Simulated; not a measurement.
Input and output of a zone-centre phonon calculation for KHgF3 (Cmmm, 5 atoms in the cell).

Method: LDA (PW92), default PAW files made with PBE (plane waves).

```yaml
crystal:
  lattice:
    - [3.19236, -3.19847, 0.00000]
    - [3.19236, 3.19847, 0.00000]
    - [0.00000, 0.00000, 4.51082]
  atoms:
    - { symbol: K, position: [0.00000, 0.00000, 0.50000] }
    - { symbol: Hg, position: [0.50000, 0.50000, 0.00000] }
    - { symbol: F, position: [0.00000, 0.50000, 0.00000] }
    - { symbol: F, position: [0.50000, 0.00000, 0.00000] }
    - { symbol: F, position: [0.50000, 0.50000, 0.50000] }
```

Reference input (self-consistent single point, DFT, LDA (PW92), plane waves, default PAW files made with PBE): basis.ecutwfc = 420 eV; kpoints.mp_grid.grid = 6 6 6; hamiltonian.xc = lda; hamiltonian.pseudopotentials = {kind: paw} (the program's default PAW files); scf.occupations.method = fixed. This run's input differs from it in these lines:

Input:
```diff
@@ -13,3 +13,3 @@
 basis:
-  ecutwfc: 420.0 eV
+  ecutwfc: 355.0 eV
 kpoints:
@@ -21,6 +21,6 @@
   occupations: { method: fixed }
-output:
-  forces: true
-  eigenvalues: true
-  stress: true
+phonons:
+  method: dfpt
+  dielectric: true
+  rigid_motions: translations
```

Output, abridged:

```
SCF iter   1: F=—  HF=-17400.766913 eV  |F-HF|=—  |Δ(HF+E_count)|=         —  Δρ=2.13e-2  dr2=2.61e-1  ethr=1.77e-3  ⟨swp⟩=5.1  Hψ=11977  notcnv=0  defer=303
all-band conjugate gradients solve this SCF's bands
preconditioner: auto → Resta (q_TF=auto, 2.464 Å⁻¹)
SCF iter   2: F=—  HF=-17400.697362 eV  |F-HF|=—  |Δ(HF+E_count)|=   6.96e-2  Δρ=5.46e-3  dr2=1.42e-2  ethr=5.22e-4  ⟨swp⟩=2.0  Hψ=6738  notcnv=0  defer=317
   [... lines left out ...]
SCF iter   7: F=—  HF=-17400.694095 eV  |F-HF|=—  |Δ(HF+E_count)|=   4.42e-6  Δρ=1.88e-5  dr2=3.77e-7  ethr=1.09e-8  ⟨swp⟩=2.0  Hψ=5423  notcnv=0  defer=112
SCF iter   8: F=—  HF=-17400.694091 eV  |F-HF|=—  |Δ(HF+E_count)|=   3.66e-6  Δρ=4.99e-6  dr2=3.68e-8  ethr=7.54e-10  ⟨swp⟩=2.5  Hψ=5158  notcnv=0  defer=112
SCF iter   9: F=—  HF=-17400.694091 eV  |F-HF|=—  |Δ(HF+E_count)|=   4.63e-9  Δρ=1.41e-6  dr2=1.66e-9  ethr=7.36e-11  ⟨swp⟩=2.2  Hψ=4949  notcnv=0  defer=112
SCF iter  10: F=-17400.694091 eV  HF=-17400.694091 eV  |F-HF|=2.18e-11  |Δ(HF+E_count)|=  7.64e-11  Δρ=1.92e-7  dr2=3.24e-11  ethr=1.00e-12  ⟨swp⟩=9.2  Hψ=20280  notcnv=0
SCF 1 converged in 10 iterations: F = -17400.694091 eV  dr2 = 3.24e-11
DFPT response loops at Γ: preconditioner auto → none (the input reference at scf.mixing.eps_inf says where Resta's filter doesn't serve); β = 0.50 …
── the response to a field inside a basis, on 6×6×6 k-points: an SCF that follows is theirs, and a resumed run solves both again ──
Crystal: 5 atoms, lattice volume = 92.117 Å³
Bands: 26, of which v1, the nominal top of the filled ones, is band 25 counted from 1 (24 counted from 0)
k-points: 36 of 216
Initial density: handed on by an earlier stage of this run
Initial wavefunctions: pseudopotential atomic-orbital guess (no wavefunctions were taken with the density)
Eigensolver: Dense (36 Hₖ)
   [... lines left out ...]
Free energy (F): -17400.694091 eV
Fermi energy:    4.218084 eV
   [... lines left out ...]
        -92.96      1             2.7999
        -92.73      1             2.7793
        -69.71      1             0.0000
   [... 9 lines left out ...]
  optical modes at Γ + LO–TO along q̂ = [0.0000, 0.0000, 1.0000]:
      ω (cm⁻¹)  modes    IR ((D/Å)²/amu)
        -92.96      1             2.7999
        -92.75      1             2.7907
        -69.71      1             0.0000
   [... 9 lines left out ...]
```

The run took 16 SCF iterations in total, over two self-consistent calculations.

Summary of the result:
* **Free energy E − TS (on the zero of these files)**: -17400.6941 eV
* **Top of the valence band (on the code's own zero)**: 4.22 eV
* **Gap on the k-point mesh**: 0.29 eV
* **Zone-centre frequencies (cm⁻¹; negative means imaginary)**: -93, -93, -93, -70, -69, -68, 0, 0, 0, 93, 94, 94, 370, 370, 374
* **ε∞ at this k-point mesh, which may be far from converged in small-gap cells (xx, yy, zz)**: 3.08, 3.08, 3.08
* **Born charges at this mesh (mean of the diagonal, e)**: K 1.20, Hg 2.58, F -1.26, F -1.26, F -1.26

The starting cell comes from a database of computed structures (which also holds hypothetical and non-ambient phases and stackings), without a prior relaxation at this level. Its lattice was rescaled by up to half a per cent. Spin-orbit coupling is off. The cutoff lies below the one recommended for these files. The frequencies listed for the zone centre hold no LO-TO term.

Cost on one core of a shared machine: roughly 8 min.
